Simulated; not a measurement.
Structure of molten Si₃₀N₄₅Ta₃ (periodic cell): The frame is taken from the liquid, at a set temperature of 3300 K (mean kinetic temperature of the stretch 3368 K), run with the CHGNet potential and a short-range wall. N atoms were pushed apart under 1.9 Å during the dynamics, to hinder bonds among them. The volume is set by the preparation, not predicted. It is a model cell: composition and starting density were chosen by hand, and all elements were melted together. The stretch lasted under a few ps.

```
CELL_PARAMETERS angstrom
      9.60528     0.00000     0.00000
      0.00000     9.60528     0.00000
      0.00000     0.00000     9.60528
ATOMIC_POSITIONS crystal
  Si 0.73664 0.10743 0.73604
  Si 0.59160 0.48544 0.98129
  Si 0.05051 0.11084 0.05018
  Si 0.94188 0.99299 0.55731
  Si 0.05721 0.55701 0.74142
  Si 0.54760 0.18524 0.17408
  Si 0.96476 0.85549 0.78930
  Si 0.98279 0.59522 0.13178
  Si 0.33351 0.79657 0.62880
  Si 0.49396 0.94568 0.87142
  Si 0.79766 0.52084 0.50451
  Si 0.68784 0.80694 0.48825
  Si 0.44636 0.04260 0.40681
  Si 0.55366 0.89942 0.12117
  Si 0.58172 0.57117 0.26826
  Si 0.25945 0.62586 0.13864
  Si 0.74481 0.63382 0.78446
  Si 0.82505 0.08934 0.15123
  Si 0.34122 0.39515 0.89995
  Si 0.23898 0.83700 0.26095
  Si 0.74368 0.40304 0.20259
  Si 0.44435 0.68915 0.43025
  Si 0.22564 0.82621 0.90310
  Si 0.60129 0.26109 0.42661
  Si 0.67028 0.35799 0.63969
  Si 0.87313 0.34793 0.94192
  Si 0.69955 0.91108 0.93273
  Si 0.30675 0.30665 0.15871
  Si 0.09181 0.39618 0.33531
  Si 0.37488 0.17203 0.66240
  N  0.31488 0.93810 0.49046
  N  0.73228 0.22879 0.22073
  N  0.74571 0.94388 0.09243
  N  0.84084 0.88588 0.47754
  N  0.90113 0.25921 0.42202
  N  0.63657 0.42705 0.37895
  N  0.19191 0.21141 0.99853
  N  0.95867 0.53438 0.54869
  N  0.24056 0.78564 0.06938
  N  0.57805 0.80205 0.95161
  N  0.73689 0.27096 0.82135
  N  0.65837 0.53491 0.12415
  N  0.53619 0.13590 0.55982
  N  0.60619 0.00832 0.75597
  N  0.25521 0.47567 0.05665
  N  0.07780 0.71651 0.82296
  N  0.27627 0.65497 0.55451
  N  0.38228 0.64951 0.27467
  N  0.49199 0.36026 0.62146
  N  0.96824 0.16497 0.46964
  N  0.51794 0.81813 0.53008
  N  0.75581 0.50463 0.88273
  N  0.18502 0.18510 0.58645
  N  0.25217 0.00852 0.20981
  N  0.93974 0.43366 0.08497
  N  0.32067 0.25726 0.80089
  N  0.71079 0.68231 0.36739
  N  0.71978 0.21896 0.55037
  N  0.68819 0.55452 0.63096
  N  0.07855 0.90270 0.65197
  N  0.11143 0.00360 0.91412
  N  0.10917 0.55247 0.22088
  N  0.50152 0.30992 0.04816
  N  0.10972 0.77617 0.35743
  N  0.49492 0.06236 0.07624
  N  0.45123 0.21720 0.31832
  N  0.80367 0.79408 0.82587
  N  0.37816 0.85652 0.78233
  N  0.92165 0.05235 0.74381
  N  0.22826 0.30292 0.30865
  N  0.89261 0.15482 0.00451
  N  0.44571 0.89643 0.32259
  N  0.43043 0.56334 0.91674
  N  0.03533 0.38078 0.80755
  N  0.99326 0.05210 0.23108
  Ta 0.07611 0.72882 0.52770
  Ta 0.12455 0.20334 0.80332
  Ta 0.16599 0.07256 0.39435
```

Method: PBE, scalar-relativistic without spin-orbit coupling (plane waves to 420 eV, PAW). Sampling: the zone centre alone; Fermi-Dirac width 0.1 eV; no spin polarisation.

Question: What static pressure (without the ions' kinetic part) does the frame have on this sampling and cutoff?

Answer: 11.46 GPa

Question: Give the forces on the atoms.

Answer: 
```json
[
 {"atom": "Si1", "Fx": "5.22", "Fy": "5.31", "Fz": "-0.42"},
 {"atom": "Si2", "Fx": "-3.56", "Fy": "-1.60", "Fz": "-5.68"},
 {"atom": "Si3", "Fx": "3.95", "Fy": "-3.21", "Fz": "3.96"},
 {"atom": "Si4", "Fx": "1.10", "Fy": "2.95", "Fz": "3.18"},
 {"atom": "Si5", "Fx": "-0.61", "Fy": "-3.54", "Fz": "-0.05"},
 {"atom": "Si6", "Fx": "1.11", "Fy": "3.34", "Fz": "-2.48"},
 {"atom": "Si7", "Fx": "2.13", "Fy": "4.21", "Fz": "1.21"},
 {"atom": "Si8", "Fx": "-5.35", "Fy": "3.68", "Fz": "-3.14"},
 {"atom": "Si9", "Fx": "2.77", "Fy": "4.84", "Fz": "-2.59"},
 {"atom": "Si10", "Fx": "-3.37", "Fy": "1.40", "Fz": "-0.73"},
 {"atom": "Si11", "Fx": "-2.42", "Fy": "1.66", "Fz": "-4.92"},
 {"atom": "Si12", "Fx": "0.40", "Fy": "-0.14", "Fz": "-0.83"},
 {"atom": "Si13", "Fx": "0.15", "Fy": "2.65", "Fz": "3.33"},
 {"atom": "Si14", "Fx": "0.01", "Fy": "-0.45", "Fz": "3.48"},
 {"atom": "Si15", "Fx": "-1.04", "Fy": "3.25", "Fz": "6.39"},
 {"atom": "Si16", "Fx": "0.46", "Fy": "-2.44", "Fz": "0.42"},
 {"atom": "Si17", "Fx": "-0.39", "Fy": "0.76", "Fz": "-2.13"},
 {"atom": "Si18", "Fx": "3.05", "Fy": "-0.54", "Fz": "1.77"},
 {"atom": "Si19", "Fx": "1.90", "Fy": "3.32", "Fz": "3.16"},
 {"atom": "Si20", "Fx": "2.93", "Fy": "3.54", "Fz": "-2.20"},
 {"atom": "Si21", "Fx": "4.63", "Fy": "-0.51", "Fz": "1.03"},
 {"atom": "Si22", "Fx": "-1.29", "Fy": "0.17", "Fz": "0.98"},
 {"atom": "Si23", "Fx": "-2.78", "Fy": "2.55", "Fz": "-1.11"},
 {"atom": "Si24", "Fx": "-3.81", "Fy": "-0.74", "Fz": "1.14"},
 {"atom": "Si25", "Fx": "-2.22", "Fy": "1.68", "Fz": "7.18"},
 {"atom": "Si26", "Fx": "-0.91", "Fy": "-1.10", "Fz": "-3.44"},
 {"atom": "Si27", "Fx": "9.65", "Fy": "-0.26", "Fz": "-3.46"},
 {"atom": "Si28", "Fx": "-0.39", "Fy": "0.92", "Fz": "-5.47"},
 {"atom": "Si29", "Fx": "-2.56", "Fy": "2.67", "Fz": "-0.52"},
 {"atom": "Si30", "Fx": "0.74", "Fy": "3.39", "Fz": "-4.45"},
 {"atom": "N31", "Fx": "-3.27", "Fy": "1.31", "Fz": "1.09"},
 {"atom": "N32", "Fx": "-3.02", "Fy": "-2.40", "Fz": "-0.20"},
 {"atom": "N33", "Fx": "-1.07", "Fy": "-0.25", "Fz": "2.60"},
 {"atom": "N34", "Fx": "-1.37", "Fy": "-0.79", "Fz": "0.47"},
 {"atom": "N35", "Fx": "1.73", "Fy": "0.25", "Fz": "0.45"},
 {"atom": "N36", "Fx": "2.56", "Fy": "2.18", "Fz": "-2.71"},
 {"atom": "N37", "Fx": "0.52", "Fy": "1.91", "Fz": "4.10"},
 {"atom": "N38", "Fx": "4.78", "Fy": "2.12", "Fz": "1.38"},
 {"atom": "N39", "Fx": "0.59", "Fy": "-1.51", "Fz": "1.61"},
 {"atom": "N40", "Fx": "-5.43", "Fy": "-0.61", "Fz": "2.78"},
 {"atom": "N41", "Fx": "-0.13", "Fy": "0.19", "Fz": "-2.10"},
 {"atom": "N42", "Fx": "1.31", "Fy": "1.63", "Fz": "1.96"},
 {"atom": "N43", "Fx": "-4.94", "Fy": "-3.75", "Fz": "-2.22"},
 {"atom": "N44", "Fx": "-0.61", "Fy": "-2.49", "Fz": "2.85"},
 {"atom": "N45", "Fx": "1.38", "Fy": "-4.91", "Fz": "-1.54"},
 {"atom": "N46", "Fx": "1.86", "Fy": "-0.78", "Fz": "1.47"},
 {"atom": "N47", "Fx": "0.75", "Fy": "-0.73", "Fz": "-0.58"},
 {"atom": "N48", "Fx": "0.12", "Fy": "-1.65", "Fz": "-2.44"},
 {"atom": "N49", "Fx": "0.04", "Fy": "-0.80", "Fz": "-0.72"},
 {"atom": "N50", "Fx": "0.60", "Fy": "-0.41", "Fz": "-0.63"},
 {"atom": "N51", "Fx": "1.24", "Fy": "-1.78", "Fz": "3.77"},
 {"atom": "N52", "Fx": "-0.84", "Fy": "-2.23", "Fz": "4.08"},
 {"atom": "N53", "Fx": "2.65", "Fy": "-1.21", "Fz": "1.59"},
 {"atom": "N54", "Fx": "-1.32", "Fy": "1.15", "Fz": "2.89"},
 {"atom": "N55", "Fx": "-3.51", "Fy": "-3.69", "Fz": "1.25"},
 {"atom": "N56", "Fx": "1.53", "Fy": "0.59", "Fz": "0.55"},
 {"atom": "N57", "Fx": "-1.12", "Fy": "-2.58", "Fz": "-1.30"},
 {"atom": "N58", "Fx": "4.12", "Fy": "-1.16", "Fz": "0.38"},
 {"atom": "N59", "Fx": "-0.93", "Fy": "0.75", "Fz": "1.74"},
 {"atom": "N60", "Fx": "0.30", "Fy": "-1.91", "Fz": "-3.52"},
 {"atom": "N61", "Fx": "0.12", "Fy": "-4.94", "Fz": "-0.86"},
 {"atom": "N62", "Fx": "4.38", "Fy": "-1.15", "Fz": "5.64"},
 {"atom": "N63", "Fx": "-1.05", "Fy": "2.90", "Fz": "0.42"},
 {"atom": "N64", "Fx": "0.08", "Fy": "1.78", "Fz": "-3.80"},
 {"atom": "N65", "Fx": "-1.17", "Fy": "-5.55", "Fz": "-3.66"},
 {"atom": "N66", "Fx": "2.33", "Fy": "-1.90", "Fz": "0.65"},
 {"atom": "N67", "Fx": "-0.09", "Fy": "0.98", "Fz": "-0.29"},
 {"atom": "N68", "Fx": "-4.82", "Fy": "-0.87", "Fz": "2.49"},
 {"atom": "N69", "Fx": "-3.97", "Fy": "-0.21", "Fz": "-2.34"},
 {"atom": "N70", "Fx": "-1.05", "Fy": "-2.33", "Fz": "1.49"},
 {"atom": "N71", "Fx": "-1.42", "Fy": "3.76", "Fz": "-2.26"},
 {"atom": "N72", "Fx": "2.33", "Fy": "-4.61", "Fz": "-7.03"},
 {"atom": "N73", "Fx": "2.19", "Fy": "-2.63", "Fz": "-1.04"},
 {"atom": "N74", "Fx": "-2.18", "Fy": "3.03", "Fz": "0.55"},
 {"atom": "N75", "Fx": "-0.03", "Fy": "1.50", "Fz": "-2.35"},
 {"atom": "Ta76", "Fx": "-1.30", "Fy": "-2.87", "Fz": "3.00"},
 {"atom": "Ta77", "Fx": "-0.89", "Fy": "-2.61", "Fz": "-2.23"},
 {"atom": "Ta78", "Fx": "-1.51", "Fy": "1.51", "Fz": "-1.01"}
]
```
(forces in eV/Å)
